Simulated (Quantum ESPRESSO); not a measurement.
The steps of a band-structure calculation for a (111) slab of WC (cut from a parent of space group no. 187; 14 atoms in the cell) with Quantum ESPRESSO.

Computed with PBE, SSSP 1.1.2 efficiency (PBE) pseudopotentials (plane waves; Quantum ESPRESSO).

Step 1 (scf):

```fortran
&control
 calculation = 'scf'
 prefix = 'wc'
 outdir = './out'
 pseudo_dir = './'
 tprnfor = .true.
 tstress = .true.
/
&system
 ibrav = 0
 nat = 14
 ntyp = 2
 ecutwfc = 45
 ecutrho = 360
 occupations = 'smearing'
 smearing = 'fermi-dirac'
 degauss = 0.0073499
 nbnd = 69
/
&electrons
 conv_thr = 1.0d-10
 mixing_beta = 0.2
 mixing_mode = 'local-TF'
/
ATOMIC_SPECIES
W    183.8400  W_pbe_v1.2.uspp.F.UPF
C     12.0110  C.pbe-n-kjpaw_psl.1.0.0.UPF
CELL_PARAMETERS angstrom
   4.11119800     0.00000000     0.00000000
   0.94515900     4.00107900     0.00000000
   0.00000000     0.00000000    20.43180000
ATOMIC_POSITIONS crystal
W     0.45408400    0.14983900    0.32540500
W     0.84972600    0.54548000    0.38889400
W     0.24536700    0.94112200    0.45238300
W     0.64100900    0.33676400    0.51587200
W     0.03665100    0.73240500    0.57936200
W     0.43229200    0.12804700    0.64285100
W     0.82793400    0.52368800    0.70634000
C     0.92293000    0.28535100    0.29366000
C     0.31857200    0.68099300    0.35714900
C     0.71421300    0.07663400    0.42063800
C     0.10985500    0.47227600    0.48412800
C     0.50549600    0.86791800    0.54761700
C     0.90113800    0.26355900    0.61110600
C     0.29678000    0.65920100    0.67459500
K_POINTS automatic
5 5 1  0 0 0
```

Step 2 (bands):

```fortran
&control
 calculation = 'bands'
 prefix = 'wc'
 outdir = './out'
 pseudo_dir = './'
 verbosity = 'high'
/
&system
 ibrav = 0
 nat = 14
 ntyp = 2
 ecutwfc = 45
 ecutrho = 360
 occupations = 'smearing'
 smearing = 'fermi-dirac'
 degauss = 0.0073499
 nbnd = 76
/
&electrons
 conv_thr = 1.0d-10
 startingwfc = 'random'
 diago_thr_init = 1.0d-6
 diagonalization = 'cg'
/
ATOMIC_SPECIES
W    183.8400  W_pbe_v1.2.uspp.F.UPF
C     12.0110  C.pbe-n-kjpaw_psl.1.0.0.UPF
CELL_PARAMETERS angstrom
   4.11119800     0.00000000     0.00000000
   0.94515900     4.00107900     0.00000000
   0.00000000     0.00000000    20.43180000
ATOMIC_POSITIONS crystal
W     0.45408400    0.14983900    0.32540500
W     0.84972600    0.54548000    0.38889400
W     0.24536700    0.94112200    0.45238300
W     0.64100900    0.33676400    0.51587200
W     0.03665100    0.73240500    0.57936200
W     0.43229200    0.12804700    0.64285100
W     0.82793400    0.52368800    0.70634000
C     0.92293000    0.28535100    0.29366000
C     0.31857200    0.68099300    0.35714900
C     0.71421300    0.07663400    0.42063800
C     0.10985500    0.47227600    0.48412800
C     0.50549600    0.86791800    0.54761700
C     0.90113800    0.26355900    0.61110600
C     0.29678000    0.65920100    0.67459500
K_POINTS crystal_b
5
  0.00000000   0.00000000   0.00000000  10  ! G
  0.40653757  -0.40653757   0.00000000  12  ! X
  0.59346243   0.40653757   0.00000000   2  ! A1
  0.50000000   0.50000000   0.00000000  10  ! Y
  0.00000000   0.00000000   0.00000000   1  ! G
```

Step 3 (bands.x):

```fortran
&bands
 prefix = 'wc'
 outdir = './out'
 filband = 'bands.dat'
 lsym = .false.
/
```

Output of bands (abridged):

```
     file C.pbe-n-kjpaw_psl.1.0.0.UPF: wavefunction(s)  2S 2P renormalized

     Atomic positions and unit cell read from directory:
     ./out/wc.save/
     G-vector sticks info
     --------------------
     sticks:   dense  smooth     PW     G-vecs:    dense   smooth      PW
     Sum        1689     843    241               261645    92567   14429

     bravais-lattice index     =            0
   [... lines left out ...]
     unit-cell volume          =    2268.0298 (a.u.)^3
     number of k points=    35  Fermi-Dirac smearing, width (Ry)=  0.0073
   [... lines left out ...]
   -31.6337 -31.6088 -31.5651 -31.5292  -7.4203  -6.2830  -4.9373  -4.5789
    -4.2314  -4.1568  -2.9580   0.2300   0.3724   0.6439   1.1283   1.2491
     1.3660   1.7399   2.0874   2.1018   2.2948   2.5671   2.7621   3.0401
     3.0461   3.3153   3.5045   3.7249   3.7916   4.0266   4.6601   4.9640
     5.0276   5.3104   5.4704   5.5375   5.9061   6.2861   6.5474   6.9811
     7.2581   8.0543   8.4120   8.4278   8.7993   9.1074   9.4514   9.4937
    10.0439  10.3613  10.4158  10.6221

          k = 0.0407-0.0514 0.0000 ( 11585 PWs)   bands (ev):

   -67.9088 -67.8755 -67.6519 -67.5704 -67.5615 -67.5277 -67.5019 -32.3349
   -32.2282 -32.2086 -32.1311 -32.1049 -32.0587 -31.9994 -31.9886 -31.9710
   -31.9314 -31.8574 -31.8527 -31.7933 -31.7575 -31.6992 -31.6761 -31.6677
   -31.6377 -31.6073 -31.5652 -31.5358  -7.3811  -6.2520  -4.9219  -4.5753
    -4.2382  -4.1578  -2.9599   0.2449   0.3737   0.6274   1.0299   1.2051
     1.3424   1.7764   2.1079   2.1891   2.3060   2.5720   2.7658   3.0202
     3.1029   3.3506   3.4610   3.7451   3.8117   4.0396   4.6682   4.9053
     5.0191   5.3106   5.4502   5.5283   5.8346   6.3161   6.5590   6.9442
     7.1604   8.0491   8.3627   8.4071   8.7895   9.0877   9.4956   9.5832
    10.0826  10.3699  10.4189  10.6114

   [... 33 blocks of this kind left out ...]
```

Output of bands.x (abridged):

```
     Reading xml data from directory:

     ./out/wc.save/
     file C.pbe-n-kjpaw_psl.1.0.0.UPF: wavefunction(s)  2S 2P renormalized

     G-vector sticks info
     --------------------
     sticks:   dense  smooth     PW     G-vecs:    dense   smooth      PW
     Sum        1689     843    241               261645    92567   14429

     negative rho (up, down):  4.707E-01 0.000E+00
     Reading collected, re-writing distributed wavefunctions
     high-symmetry point:  0.0000 0.0000 0.0000   x coordinate   0.0000
     high-symmetry point:  0.4065-0.5138 0.0000   x coordinate   0.6552
     high-symmetry point:  0.5935 0.2775 0.0000   x coordinate   1.4682
     high-symmetry point:  0.5000 0.3956 0.0000   x coordinate   1.6188
     high-symmetry point:  0.0000 0.0000 0.0000   x coordinate   2.2564

     Plottable bands (eV) written to file bands.dat.gnu
     Bands written to file bands.dat

   JOB DONE.
```

The starting cell comes from a database of computed structures (which also holds hypothetical and non-ambient phases and stackings), without a prior relaxation at this level. The slab is cut from that crystal, and its faces are unrelaxed. Its lattice was rescaled in the plane by a random factor within 2.5 % of one. Spin polarisation is off. The two faces of this cut differ, and no dipole correction was used.
